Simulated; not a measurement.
The parent structure is InPd in the CsCl type structure (space group Pm-3m, No. 221; a = 3.3063 Å; relaxed with 0.1 eV smearing). Axes: x, y, z lie along the cube axes.

Computed with DFT with PBE, PAW potentials and a 420 eV plane-wave cutoff, no SOC.

Strains are applied to the cell and any free atomic positions relax.

One change was made to it. Results:

The energy hardly moves; the pressure (mean of the normal stresses, compression positive) goes from zero to -0.5 GPa.

Problem. What was done to the base?
(A) uniaxial strain ε_zz = +1.50 %
(B) uniaxial strain ε_zz = −2.50 %
(C) uniaxial strain ε_zz = −2.00 %
(D) uniaxial strain ε_zz = +0.50 %
(E) uniaxial strain ε_zz = +2.00 %

Solution. D, uniaxial strain ε_zz = +0.50 %. For comparison, the energy relative to the base in the other runs: uniaxial strain ε_zz = −2.00 % gives +3.0 meV/atom; uniaxial strain ε_zz = +2.00 % gives +2.7 meV/atom; uniaxial strain ε_zz = −2.50 % gives +4.8 meV/atom; uniaxial strain ε_zz = +1.50 % gives +1.5 meV/atom.

Whether these cells are dynamically stable was not tested. The final runs are not spin-polarised.
